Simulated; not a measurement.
# LiCl under a change: 3 layers

Consider LiCl in the rock salt structure (space group Fm-3m, No. 225; a = 5.151 Å). Axes: x, y, z lie along the cube axes.

It is then changed as follows: a free-standing slab of 3 layers (6 atoms, 2 a layer) is cut normal to the z axis, with 15 Å of vacuum and the in-plane cell held at bulk.

Level of theory: PBE, PAW, 420 eV (without spin-orbit coupling), earlier PAW set. Settings: 9×9×1 k-points, 0.05 eV Fermi–Dirac smearing, for the changed cell.

```tsv
quantity	base	changed	shift
layer's space group (with vacuum)	–	P4/mmm (No. 123)	–
shortest interatomic distance	2.575 Å	2.453 Å	-0.1226 Å
band gap	6.26 eV	5.75 eV	-0.504 eV
gap character	–	indirect, X → Γ	–
smallest direct gap	6.26 eV	5.86 eV	-0.40 eV
excess energy per area of both faces (slab less bulk energy over the cell's area: twice a surface energy)	–	0.26 J/m²	–
thickness between the outermost nuclei	–	5.24 Å	–
change of the spacing d12 from its bulk value of 2.575 Å	–	-1.5 %	–
```

Slab and bulk use different k-meshes, which limits the precision of the excess energy. Whether these cells are dynamically stable was not tested. Labels are those of the standard path for the cell's own space group.
